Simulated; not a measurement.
Consider a 16-atom cell of (Mg,Zn)O started in the rock salt structure, site fractions Mg 0.250, Zn 0.750, short-range order -0.11 in the first shell of the mixed sites (0 is random, a negative value favours unlike neighbours), space group Cmmm at the end, an ordered arrangement that its symmetry holds. Its start:

```
CELL_PARAMETERS angstrom
     -0.00038     4.31010     4.31051
      4.31013     0.00000     4.31013
      4.31051     4.31010    -0.00038
ATOMIC_POSITIONS crystal
  Zn 0.00000 0.00000 0.00000
  Zn 0.00000 0.00000 0.50000
  Mg 0.00000 0.50000 0.00000
  Zn 0.00000 0.50000 0.50000
  Zn 0.50000 0.00000 0.00000
  Zn 0.50000 0.00000 0.50000
  Zn 0.50000 0.50000 0.00000
  Mg 0.50000 0.50000 0.50000
  O  0.24728 0.25272 0.24728
  O  0.25000 0.25521 0.75000
  O  0.25272 0.74728 0.25272
  O  0.25000 0.74479 0.75000
  O  0.75000 0.25521 0.25000
  O  0.74728 0.25272 0.74728
  O  0.75000 0.74479 0.25000
  O  0.75272 0.74728 0.75272
```

The mixing enthalpy is taken against the end members in the rock salt type (which need not be the stable form of ZnO), relaxed in the same cell and mesh.

Computed with PBE (plane waves to 420 eV, PAW). No spin–orbit coupling; PBE gaps are too small against experiment. Its k-point mesh 4×4×4, Fermi–Dirac width 0.01 eV.

Q: Predict the alloy's volume, bond lengths, mixing enthalpy and gap.

A: 
| Quantity | Value |
|---|---|
| volume per atom | 10.02 Å³ |
| O–Zn bonds | 2.163 Å on average, from 2.156 to 2.177 (36) |
| Mg–O bonds | 2.136 Å on average, from 2.136 to 2.136 (12) |
| mixing enthalpy per site of the mixed sublattice | -6 meV |
| departure of the mean lattice parameter from Vegard's line | under 0.15 %, inside the noise of the relaxations |
| PBE gap over the mesh and listed points off it | 1.19 eV |
